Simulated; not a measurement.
# CaSe, element substitutions

Take CaSe in the rock salt structure (space group Fm-3m, No. 225) as the base.

```xyz
2
Lattice="0.0000 2.9342 2.9342 2.9342 0.0000 2.9342 2.9342 2.9342 0.0000" Properties=species:S:1:pos:R:3 pbc="T T T"
Se     0.0000     0.0000     0.0000
Ca     2.9342     2.9342     2.9342
```

Each row replaces one element on all its sites; cell and atoms are relaxed.

Calculations: PBEsol/PAW, scalar-relativistic without spin-orbit coupling.

```
variant  band gap  lattice parameter a
-------  --------  -------------------
base      1.88 eV              5.868 Å
Se → C       zero              5.153 Å
Se → O    3.54 eV              4.767 Å
Ca → K       zero              6.582 Å
Ca → Mg   1.78 eV              5.450 Å
```

Other magnetic orders, which the real material may have, were not ruled out. Whether these cells are dynamically stable was not tested. As relaxed here, CaC is a hypothetical phase, not in the database extracts checked. For KSe in this form, whether it has been made was not checked. KSe is ferromagnetic here, with about 1 μB per cell, mostly on Se. The other values are from runs without spin polarisation; for CaC, whose carbon p shell is partly empty, a magnetic state could change the lattice parameter.
